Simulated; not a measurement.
Space group Fm-3m (No. 225); a = 6.6069 Å, b = 6.6069 Å, c = 6.6069 Å, α = 90.00°, β = 90.00°, γ = 90.00°

| atom | site | symmetry | x | y | z |
|---|---|---|---|---|---|
| Sr | 4a | m-3m | 0.0000 | 0.0000 | 0.0000 |
| Te | 4b | m-3m | 0.5000 | 0.5000 | 0.5000 |
(The calculation used a cell of 2 atoms; values per cell refer to that cell.)

Levels: band masses from PBEsol with spin-orbit coupling, rigid bands run with an electronic-structure code; dielectric response from the program with LDA.

### Question
Estimate the Fröhlich constants and the polar-limited mobilities at 300 K.

### Answer
electrons: mass 0.34 mₑ, α = 1.03, about 93 cm²/(V·s) by Feynman's variational polaron with Hellwarth and Biaggio's mobility; holes: mass 0.49 mₑ, α = 1.23, about 54 cm²/(V·s) by Feynman's variational polaron with Hellwarth and Biaggio's mobility (ε∞ 6.4, static ε 11.4, LO 21 meV).

Model: isotropic Fröhlich coupling of one parabolic band to one effective longitudinal optical (LO) phonon, from the dielectric constants and phonon modes at the zone centre, chosen so that α equals the sum over the polar modes. Acoustic, nonpolar, intervalley and impurity scattering are left out, and they lower the mobility further; with several valleys or bands the averaged mass is a rough stand-in. Semilocal functionals tend to overestimate ε∞, which makes α low and the mobility high.

Computed structure with no diffraction record at hand here (it may be known, metastable or hypothetical): SrTe (Fm-3m).
